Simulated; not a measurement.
BeS under load (space group I-4m2), PBEsol with spin-orbit coupling, rigid bands. Condition of this run: biaxial stress xx = yy = 1 GPa (compression positive) (the target of the relaxation). Band gap 2.82 eV, N_c = 1.32e19 cm⁻³ and N_v = 2.67e19 cm⁻³ at 300 K, conductivity masses along y (a = (0.00, 2.41, 2.43) Å; b = (2.41, 0.00, 2.43) Å; c = (2.41, 2.41, 0.00) Å) of 0.420 mₑ (electrons) and 0.731 mₑ (holes). Take k_BT = 0.02585 eV.

Task: What thermal injection velocity √(2k_BT/πm) limits a ballistic channel along the direction named?

Result: 8.30e6 cm/s for electrons and 6.29e6 cm/s for holes, a ratio of √(m_h/m_e) = 1.32, for dilute carriers.

Task: Find the intrinsic carrier density and the intrinsic Fermi level.

Result: n_i = √(N_c N_v) exp(−E_g/2k_BT) = 1.88e19 × exp(−54.54) = 3.9e-5 cm⁻³. The level lies (k_BT/2) ln(N_v/N_c) = 9 meV from mid-gap (positive towards the conduction band). Each 0.1 eV added to the gap lowers n_i by a factor of 6.9.

Task: A film of it is 8 nm thick, with its normal along the direction named. Estimate the confinement energies in an infinite well.

Result: ħ²π²/(2m t²) = 0.376 eV·nm²/(m/mₑ × t²) gives 14.0 meV for electrons and 8.04 meV for holes, so the gap would widen to about 2.84 eV. Finite barriers and nonparabolic bands lower this, and with several valleys or bands the heaviest mass along the normal sets the lowest level, not this average.

Rigid bands with the computed gap; masses take one relaxation time for all states.
